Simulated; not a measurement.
H interstitial in metastable 2H silicon carbide: one set of geometries, relaxed with PBE, evaluated (PAW, plane waves to 420 eV, 500 eV under r2SCAN) with PBE, r2SCAN.

Set-up: 96-site cell; 2×2×2 shifted k-points; start: void with 3C3Si nearest; charged states image-corrected; finite-size errors of tenths of an eV; flagged in the runs: a host whose relaxation on this sampling wasn't shown to rest.

```tsv
quantity	PBE	r2SCAN
host gap (eV)	2.31	2.68
ε(+1/0) above the VBM (eV), not thermodynamic with PBE or r2SCAN	1.62	1.81
ε(0/−1) above the VBM (eV), not thermodynamic with PBE or r2SCAN	0.72	0.84
neutral formation energy against H2 molecule in a box (eV)	2.81	2.96
largest moment on one atom at charge 0 (μB)	0.37	0.42
```

PBE narrows the gap by 0.37 eV against r2SCAN, the highest level run, and puts the levels 0.15 eV lower above the valence-band maximum on average.

The program is an electronic-structure code.
